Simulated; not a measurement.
Cell and atoms of amorphous Si₂₂O₂₂C₁₁N₁₁H₈: The frame is taken from the quench, at a set temperature of 300 K (mean kinetic temperature of the stretch 415 K), run with the CHGNet potential and a short-range wall. O and N atoms were pushed apart under 1.9 Å during the dynamics, to hinder bonds among them. The volume is set by the preparation, not predicted. It is a model cell: composition and starting density were chosen by hand, and all elements were melted together. The stretch lasted under a few ps.

```
C11H8N11O22Si22
1.0
    9.84473     0.00000     0.00000
    0.00000     9.84473     0.00000
    0.00000     0.00000     9.84473
Si O C N H
22 22 11 11 8
Direct
  0.14916   0.29694   0.45076
  0.59147   0.39718   0.55012
  0.39479   0.95418   0.73776
  0.87573   0.33778   0.64123
  0.51529   0.77993   0.95628
  0.79996   0.21930   0.90159
  0.07809   0.23927   0.92427
  0.29078   0.00685   0.43455
  0.93558   0.68528   0.34339
  0.28341   0.38793   0.95806
  0.09807   0.92691   0.81613
  0.41326   0.99943   0.13230
  0.13447   0.84447   0.49617
  0.78631   0.72095   0.80242
  0.71071   0.60910   0.50550
  0.26846   0.65231   0.08478
  0.89691   0.77957   0.09190
  0.52027   0.26598   0.07037
  0.27763   0.58606   0.39793
  0.55084   0.64493   0.20998
  0.59527   0.20055   0.68035
  0.45049   0.19453   0.37080
  0.44203   0.39078   0.99845
  0.67412   0.26056   0.00894
  0.08556   0.29543   0.28939
  0.41792   0.81417   0.82438
  0.22599   0.58543   0.24426
  0.42991   0.14118   0.03531
  0.37157   0.94625   0.57128
  0.80815   0.09501   0.30463
  0.23135   0.70084   0.50377
  0.97148   0.65929   0.17599
  0.20750   0.44720   0.47397
  0.90048   0.76752   0.92547
  0.64711   0.71909   0.88533
  0.21365   0.30653   0.83531
  0.53093   0.92814   0.03771
  0.22553   0.54578   0.96382
  0.99982   0.83187   0.40272
  0.88392   0.07544   0.94534
  0.51507   0.07037   0.75806
  0.51262   0.28279   0.23774
  0.08886   0.88522   0.65928
  0.54825   0.36759   0.71331
  0.46901   0.58791   0.37872
  0.69253   0.76640   0.23878
  0.89995   0.44693   0.80093
  0.02037   0.07118   0.90184
  0.94270   0.13887   0.52175
  0.20103   0.82415   0.06278
  0.92781   0.36312   0.92640
  0.75555   0.71280   0.36476
  0.18610   0.28034   0.20299
  0.86838   0.10998   0.40485
  0.77467   0.42831   0.51191
  0.26356   0.92509   0.11616
  0.43371   0.67267   0.06541
  0.75214   0.84583   0.14571
  0.53250   0.55619   0.50511
  0.29201   0.19121   0.44801
  0.43153   0.02507   0.31086
  0.85267   0.56093   0.77226
  0.00938   0.25200   0.55984
  0.76322   0.20152   0.73242
  0.56283   0.22261   0.49900
  0.16971   0.30566   0.07379
  0.62624   0.52236   0.16760
  0.26076   0.99713   0.78272
  0.78163   0.78220   0.66566
  0.09208   0.85099   0.04534
  0.92678   0.06283   0.60706
  0.00457   0.57055   0.42079
  0.81157   0.40217   0.41136
  0.93103   0.43310   0.01251
```

The numbers are results of PBE, scalar-relativistic without spin-orbit coupling (plane waves to 420 eV, PAW), not measurements. Sampling: the zone centre alone; Fermi-Dirac width 0.02 eV; collinear spin, started from a total moment of 1 μB (at the end a net moment of 1.0 μB, with unpaired spins of both signs, a broken-symmetry state; no other order was tried). One k-point is coarse where levels lie close to the Fermi energy, as here: forces can move by some tenths of an eV/Å on a denser mesh.

### Question
What static pressure (without the ions' kinetic part) does the frame have on this sampling and cutoff?

### Answer
1.62 GPa

### Question
Give the DFT forces beside those of the CHGNet potential, and the mean absolute difference of the components.

### Answer

```
atom     Fx     Fy     Fz  Fx CHGNet  Fy CHGNet  Fz CHGNet
----  -----  -----  -----  ---------  ---------  ---------
Si1    0.87  -0.71   1.02       0.47      -0.56       0.48
Si2   -0.81  -0.63  -0.57      -0.09      -0.62       0.15
Si3    1.54   0.26  -1.42       0.69       0.34      -1.04
Si4   -0.31  -0.38   0.39      -0.92      -0.24       0.28
Si5   -1.29   1.75   0.63      -0.91       1.40       0.76
Si6   -0.79   0.13   1.66      -0.68       1.07       0.68
Si7    1.65   2.02   0.06       0.64       0.76      -0.46
Si8    1.85   1.28  -0.62       0.76       0.34      -0.61
Si9    0.63  -0.08   0.59       0.57      -0.44       0.43
Si10  -0.57   0.89   1.33      -0.30       1.37       0.51
Si11   0.51  -0.66   2.16       0.26       0.65       0.82
Si12   0.73   0.92   0.57       0.87       0.90       0.19
Si13   0.76  -0.33   1.27       0.49      -0.20       0.72
Si14   2.16  -1.78   1.13       1.98      -0.99       0.91
Si15  -0.59   0.12   0.24       0.05       0.01       0.31
Si16  -1.47  -1.41   0.88      -1.18      -0.97       1.20
Si17   0.23   1.24  -2.17       0.46       0.08      -1.17
Si18   1.46   1.12   1.36       1.57       1.08       0.96
Si19   1.83  -2.10   0.70       1.10      -1.35       0.55
Si20  -1.15  -1.29   0.58      -0.71      -0.52       0.03
Si21  -1.25  -0.98   0.19      -0.67      -0.29       0.27
Si22   0.78  -0.49  -1.73       0.65      -0.56      -1.01
O23   -0.36   0.73  -0.68      -0.53       0.47      -0.35
O24    0.56  -0.76  -0.48       0.73      -0.67      -0.42
O25   -1.16  -0.77  -0.21      -0.31      -0.12       0.02
O26   -0.26   0.85  -1.18      -0.26       0.47      -0.75
O27   -0.15   1.24  -3.24       0.10       0.83      -2.48
O28   -2.01  -2.30   0.56      -2.06      -1.82       0.49
O29    0.54  -0.48   1.61       0.67      -0.13       0.94
O30   -0.15  -0.40  -0.42       0.39       0.11       0.72
O31   -1.92   2.53   0.33      -1.10       1.51       0.20
O32   -0.43  -0.10   0.65      -0.27       0.12       0.45
O33    0.54   1.28  -0.12       0.48       0.65      -0.10
O34    0.30   0.52  -0.19      -0.29       0.17      -0.40
O35   -0.03  -0.43   0.02      -0.01      -0.51      -0.03
O36   -0.55  -0.94  -1.14      -0.68      -0.74      -0.28
O37    0.53  -2.05  -0.43       0.26      -1.95      -0.20
O38   -0.14  -0.38   0.12      -0.10      -0.33       0.30
O39    0.43  -0.72  -0.28       0.42      -0.38      -0.13
O40   -1.48  -0.08   0.70      -0.46      -0.61       0.33
O41    0.32   0.68  -0.53       0.03       0.59      -0.66
O42    0.09   0.08   0.64      -0.25       0.04       0.66
O43   -0.27  -0.82  -2.92      -0.23      -0.73      -1.80
O44    0.57  -1.27  -0.94       0.15      -0.94      -1.00
C45   -1.89   0.31   0.53      -0.51      -0.10       1.08
C46    1.14   0.01   1.97       0.80      -0.05       1.16
C47    0.54  -2.98  -0.72       0.50      -0.58       0.06
C48    0.01   0.47  -1.04      -0.04       0.11      -0.03
C49   -2.84  -5.48  -1.72      -1.35      -2.52      -0.50
C50   -0.96   1.24   0.14       0.23       1.20       0.57
C51   -0.35   0.78  -1.37       0.01      -0.36      -0.96
C52   -0.72   0.02  -1.82      -0.84       0.88      -2.13
C53    1.03   1.14  -0.36       0.11       0.01      -1.21
C54    1.62   1.58   2.31       0.48       0.50       0.31
C55   -0.02   0.39   1.02      -0.21       0.27       0.29
N56   -0.22   0.02  -0.22      -0.66      -0.80      -0.47
N57    3.23   0.26   1.94       2.43       0.23       0.82
N58   -0.06  -1.09   0.58      -0.55      -0.63       1.18
N59    0.99   0.27  -1.67      -0.36       0.23      -1.19
N60   -2.28  -0.94   0.73      -1.70       0.25       0.08
N61   -0.94  -0.12  -0.56      -0.47       0.11      -0.57
N62   -1.10   2.70   0.27      -0.43       0.58       0.52
N63    2.67   3.40  -0.57       1.44       1.62      -0.44
N64    0.46   1.18  -0.92       0.30       0.38      -0.29
N65    0.80   1.29   2.05       0.58       0.90       1.60
N66   -0.13  -0.86   0.08       0.24      -0.26       0.86
H67    0.39  -0.12  -0.39       0.15      -0.14      -0.24
H68   -0.81   0.92   0.81      -0.27       0.32       0.65
H69    0.08   0.65   0.30      -0.17       0.17       0.06
H70   -1.27  -0.31   0.14      -0.70      -0.35      -0.05
H71    0.05   0.33  -1.33      -0.05       0.43      -0.84
H72   -0.52   0.55  -0.47      -0.58       0.59      -0.51
H73   -0.32  -0.38  -0.40       0.14      -0.32      -0.44
H74   -0.30  -0.55   0.59      -0.30       0.05       0.18
```
(forces in eV/Å)
Mean absolute difference 0.473 eV/Å against an r.m.s. DFT component of 1.19 eV/Å.
